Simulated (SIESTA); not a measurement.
Band structure of Co (Fm-3m, 1 atom in the cell).

```
CELL_PARAMETERS angstrom
      0.00000     1.73997     1.73997
      1.73997     0.00000     1.73997
      1.73997     1.73997     0.00000
ATOMIC_POSITIONS crystal
  Co 0.00000 0.00000 0.00000
```
Moments meant for the start (each program seeds them in its own way; μB, in the order of the atoms Co): 3.0.

Computed with LDA PW92, numerical atomic orbitals TZP, PseudoDojo LDA standard norm-conserving potentials (rewritten from UPF to PSML) (SIESTA 5.4.2).

Settings: XC.functional = LDA; XC.authors = PW92; potentials = PseudoDojo LDA standard; PAO.BasisSize = TZP; PAO.EnergyShift = 0.01 Ry; MeshCutoff = 400 Ry; kgrid.MonkhorstPack = 13 13 13; OccupationFunction = FD; ElectronicTemperature = 100 meV; Spin = polarized; DM.InitSpin = [1 +3.00]; MaxSCFIterations = 150; SCF.Mixer.Method = Broyden; SCF.Mixer.Weight = 0.1.

The starting cell comes from a database of computed structures (which also holds hypothetical and non-ambient phases and stackings), without a prior relaxation at this level. Its lattice was rescaled by a random factor within 2.5 % of one. With one magnetic atom in the cell only a parallel order is possible. Values carry the incompleteness of an atom-centred basis.

Levels in eV from the Fermi level, bands 6 to 11 of the first spin channel:
```json
[
 {"point": "Γ", "6": "-2.65", "7": "-2.65", "8": "-2.65", "9": "-1.44", "10": "-1.44", "11": "32.60"},
 {"point": "X", "6": "-4.70", "7": "-0.58", "8": "-0.25", "9": "-0.25", "10": "2.48", "11": "11.09"},
 {"point": "W", "6": "-3.39", "7": "-3.39", "8": "-1.49", "9": "-0.25", "10": "8.30", "11": "8.30"},
 {"point": "K", "6": "-4.16", "7": "-2.25", "8": "-1.24", "9": "-0.56", "10": "6.13", "11": "7.93"},
 {"point": "L", "6": "-2.74", "7": "-2.74", "8": "-0.51", "9": "-0.51", "10": "-0.41", "11": "6.71"},
 {"point": "U", "6": "-4.16", "7": "-2.25", "8": "-1.24", "9": "-0.56", "10": "6.13", "11": "7.93"}
]
```

Bands cross the Fermi level along this path, so the cell is metallic at this level.

Higher empty bands are left out: an atom-centred basis made for the valence describes them poorly.

The net moment of the cell came out as 1.59 μB.
